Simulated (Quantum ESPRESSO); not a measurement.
Worked example: self-consistent single point of Ge (R-3m, 2 atoms in the cell) in Quantum ESPRESSO.

Method: PBE, PSlibrary ultrasoft (PBE) pseudopotentials (plane waves; Quantum ESPRESSO 7.5).

The change in words: lattice scaled by 0.98; K_POINTS: automatic 8 8 8 0 0 0 → automatic 6 6 6 0 0 0. Reference geometry:
```
Ge
1.0
    0.00000     2.84314     2.84314
    2.84314     0.00000     2.84314
    2.84314     2.84314     0.00000
Ge
2
Direct
  0.00508   0.00508   0.00508
  0.25000   0.25000   0.25000
```

Reference input (self-consistent single point, DFT, PBE, plane waves, PSlibrary ultrasoft (PBE) pseudopotentials): ecutwfc = 30 Ry; ecutrho = 180 Ry; occupations = smearing; smearing = fd; degauss = 0.000734986 Ry; potentials = {Ge: Ge.pbe-n-rrkjus_psl.1.0.0.UPF}; K_POINTS = automatic 8 8 8 0 0 0; conv_thr = 1e-10 Ry; mixing_beta = 0.5. This run's input differs from it in these lines:

```diff
@@ -10,3 +10,3 @@
     ibrav = 0
-    celldm(1) = 7.5982376715
+    celldm(1) = 7.4462726508
     nat = 2
@@ -29,3 +29,3 @@
 K_POINTS automatic
-8 8 8  0 0 0
+6 6 6  0 0 0
 CELL_PARAMETERS alat
```

Log, with long lists cut:

```
     Self-consistent Calculation

     iteration #  1     ecut=    30.00 Ry     beta= 0.50

     Threshold (ethr) on eigenvalues was too large:
     Diagonalizing with lowered threshold

     total energy              =     -23.55985249 Ry
     estimated scf accuracy    <       0.03515963 Ry

     iteration #  2     ecut=    30.00 Ry     beta= 0.50

     total energy              =     -23.55942592 Ry
     estimated scf accuracy    <       0.00685064 Ry

     iteration #  3     ecut=    30.00 Ry     beta= 0.50

     total energy              =     -23.55967170 Ry
     estimated scf accuracy    <       0.00006771 Ry

   [... 3 blocks of this kind left out ...]

     iteration #  7     ecut=    30.00 Ry     beta= 0.50

     total energy              =     -23.55968272 Ry
     estimated scf accuracy    <          1.4E-10 Ry

     iteration #  8     ecut=    30.00 Ry     beta= 0.50
     End of self-consistent calculation

     the Fermi energy is     6.5270 ev

!    total energy              =     -23.55968272 Ry
     estimated scf accuracy    <          8.7E-12 Ry
     smearing contrib. (-TS)   =      -0.00000006 Ry
     internal energy E=F+TS    =     -23.55968266 Ry

     convergence has been achieved in   8 iterations

     Forces acting on atoms (cartesian axes, Ry/au):

     atom    1 type  1   force =    -0.01596365   -0.01596365   -0.01596365
     atom    2 type  1   force =     0.01596365    0.01596365    0.01596365

     Total force =     0.039103     Total SCF correction =     0.000000

          total   stress  (Ry/bohr**3)                   (kbar)     P=       78.91
   0.00053644   0.00008341   0.00008341           78.91       12.27       12.27
   0.00008341   0.00053644   0.00008341           12.27       78.91       12.27
   0.00008341   0.00008341   0.00053644           12.27       12.27       78.91

   JOB DONE.
```

The run converged in 8 iterations. Against the reference run the free energy rises by 61.9 meV/atom, the pressure goes from 2.97 to 7.89 GPa and the largest force goes from 0.609 to 0.711 eV/Å.

The starting cell has typed, rounded lattice constants, without a prior relaxation at this level. Its lattice was rescaled by up to half a per cent. One atom was moved a little off its site on purpose. For this run, on top of that: lattice scaled by 0.98. With a pressure of about 8 GPa the cell is away from its equilibrium volume at this level.
